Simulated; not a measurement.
Step 8 of a relaxation of a melt-quenched model of amorphous Si24Ge24. It is a model cell: composition and starting density were chosen by hand, and all elements were melted together.

```xyz
48
Lattice="9.9176 0.2197 0.2895 0.2197 10.1991 -0.0361 0.2895 -0.0361 10.1292" Properties=species:S:1:pos:R:3 pbc="T T T"
Si     7.7516     1.4738    10.2711
Si     1.3088     5.1528     5.6651
Si     4.3635     9.8288     3.4761
Si     8.9893     3.2359     0.4180
Si     4.4872     1.9742     8.8752
Si     6.2298     4.8863     1.9833
Si     6.0961     7.5708     8.1278
Si     2.2948     1.1938     8.7630
Si     4.2342     5.2659     0.7985
Si    10.3523     5.3297     3.4699
Si     5.1991     1.6252     0.8968
Si     1.9665     7.2829     9.4490
Si     4.9689     8.9677     6.6252
Si     8.2529     8.5969     8.1337
Si     7.4956     4.0064     6.0556
Si     0.8325     2.9860     8.4047
Si     6.0297     1.0368     3.4694
Si     3.2383     7.1690     7.4273
Si     1.5968     7.7108     5.4923
Si     8.5782     5.8745     5.0081
Si     4.3256     4.3082     8.7212
Si     6.9520     3.1947     3.4500
Si     7.9615     0.7491     8.0169
Si     2.1715     4.9493     7.9306
Ge     2.9006     3.7706     4.2113
Ge     9.2183     9.9593     0.9685
Ge     9.0521     8.0794     5.9170
Ge     7.6436     5.2261    -0.0113
Ge     9.3112     2.4647     6.8301
Ge     4.5131     9.5731     1.0758
Ge     5.0480     7.8007     4.5344
Ge     5.2642     2.9721     5.4191
Ge     1.4123     8.3066     2.9437
Ge     0.0281     1.2108     4.2627
Ge     2.6007     9.6803     6.7231
Ge     8.9753     7.8455     2.2891
Ge     5.4811     7.4385     0.3801
Ge     9.4530     7.3010     9.8315
Ge     2.0210     6.0610     1.4039
Ge     6.4890     5.1824     7.9623
Ge     3.1070     6.3136     3.9314
Ge     3.0397     2.8135     1.6360
Ge     9.3337     3.2194     2.8608
Ge     7.8940    -0.0137     4.7475
Ge     5.7528     0.9882     6.9872
Ge     6.9516     6.7208     3.3831
Ge     2.2297     9.6506    10.3901
Ge     2.0687     0.6277     2.7864
```

These are PBE, scalar-relativistic without spin-orbit coupling (plane waves to 420 eV, PAW) values and carry that method's errors. Sampling: one k-point at (1/4, 1/4, 1/4); Fermi-Dirac width 0.05 eV; no spin polarisation.

### Question
Predict the force on each atom.

### Answer

```json
[
 {"atom": "Si1", "Fx": "0.01", "Fy": "-0.07", "Fz": "-0.09"},
 {"atom": "Si2", "Fx": "-0.13", "Fy": "0.02", "Fz": "-0.01"},
 {"atom": "Si3", "Fx": "0.01", "Fy": "0.03", "Fz": "0.04"},
 {"atom": "Si4", "Fx": "-0.01", "Fy": "0.04", "Fz": "-0.02"},
 {"atom": "Si5", "Fx": "0.02", "Fy": "0.05", "Fz": "-0.01"},
 {"atom": "Si6", "Fx": "-0.08", "Fy": "-0.01", "Fz": "0.04"},
 {"atom": "Si7", "Fx": "-0.09", "Fy": "-0.03", "Fz": "-0.07"},
 {"atom": "Si8", "Fx": "-0.05", "Fy": "-0.13", "Fz": "-0.15"},
 {"atom": "Si9", "Fx": "-0.10", "Fy": "-0.09", "Fz": "0.08"},
 {"atom": "Si10", "Fx": "0.15", "Fy": "-0.32", "Fz": "0.06"},
 {"atom": "Si11", "Fx": "0.04", "Fy": "-0.03", "Fz": "-0.04"},
 {"atom": "Si12", "Fx": "-0.09", "Fy": "0.06", "Fz": "-0.04"},
 {"atom": "Si13", "Fx": "-0.01", "Fy": "-0.06", "Fz": "0.11"},
 {"atom": "Si14", "Fx": "0.00", "Fy": "0.09", "Fz": "-0.01"},
 {"atom": "Si15", "Fx": "0.03", "Fy": "-0.04", "Fz": "0.03"},
 {"atom": "Si16", "Fx": "0.02", "Fy": "0.01", "Fz": "0.04"},
 {"atom": "Si17", "Fx": "0.02", "Fy": "-0.06", "Fz": "0.00"},
 {"atom": "Si18", "Fx": "0.01", "Fy": "0.00", "Fz": "0.03"},
 {"atom": "Si19", "Fx": "-0.06", "Fy": "-0.03", "Fz": "0.01"},
 {"atom": "Si20", "Fx": "0.17", "Fy": "0.00", "Fz": "-0.06"},
 {"atom": "Si21", "Fx": "0.01", "Fy": "0.00", "Fz": "-0.02"},
 {"atom": "Si22", "Fx": "-0.02", "Fy": "0.05", "Fz": "-0.07"},
 {"atom": "Si23", "Fx": "-0.06", "Fy": "-0.05", "Fz": "-0.02"},
 {"atom": "Si24", "Fx": "0.08", "Fy": "0.02", "Fz": "0.13"},
 {"atom": "Ge25", "Fx": "-0.14", "Fy": "0.09", "Fz": "-0.09"},
 {"atom": "Ge26", "Fx": "-0.08", "Fy": "0.20", "Fz": "0.14"},
 {"atom": "Ge27", "Fx": "-0.01", "Fy": "-0.04", "Fz": "0.04"},
 {"atom": "Ge28", "Fx": "0.02", "Fy": "-0.02", "Fz": "0.04"},
 {"atom": "Ge29", "Fx": "-0.03", "Fy": "0.00", "Fz": "-0.03"},
 {"atom": "Ge30", "Fx": "-0.01", "Fy": "-0.05", "Fz": "-0.08"},
 {"atom": "Ge31", "Fx": "-0.03", "Fy": "0.08", "Fz": "-0.04"},
 {"atom": "Ge32", "Fx": "0.09", "Fy": "0.00", "Fz": "0.03"},
 {"atom": "Ge33", "Fx": "-0.01", "Fy": "-0.04", "Fz": "0.09"},
 {"atom": "Ge34", "Fx": "0.05", "Fy": "0.06", "Fz": "0.00"},
 {"atom": "Ge35", "Fx": "0.02", "Fy": "0.02", "Fz": "0.00"},
 {"atom": "Ge36", "Fx": "-0.12", "Fy": "0.24", "Fz": "-0.04"},
 {"atom": "Ge37", "Fx": "-0.06", "Fy": "-0.01", "Fz": "0.14"},
 {"atom": "Ge38", "Fx": "0.01", "Fy": "-0.02", "Fz": "0.03"},
 {"atom": "Ge39", "Fx": "-0.03", "Fy": "0.06", "Fz": "0.13"},
 {"atom": "Ge40", "Fx": "0.03", "Fy": "0.01", "Fz": "-0.05"},
 {"atom": "Ge41", "Fx": "0.18", "Fy": "-0.01", "Fz": "0.10"},
 {"atom": "Ge42", "Fx": "0.06", "Fy": "0.04", "Fz": "0.00"},
 {"atom": "Ge43", "Fx": "-0.01", "Fy": "-0.01", "Fz": "-0.04"},
 {"atom": "Ge44", "Fx": "0.07", "Fy": "-0.10", "Fz": "-0.14"},
 {"atom": "Ge45", "Fx": "0.11", "Fy": "0.02", "Fz": "-0.05"},
 {"atom": "Ge46", "Fx": "0.11", "Fy": "-0.12", "Fz": "-0.13"},
 {"atom": "Ge47", "Fx": "-0.06", "Fy": "0.09", "Fz": "-0.09"},
 {"atom": "Ge48", "Fx": "-0.05", "Fy": "0.05", "Fz": "0.07"}
]
```
(forces in eV/Å)
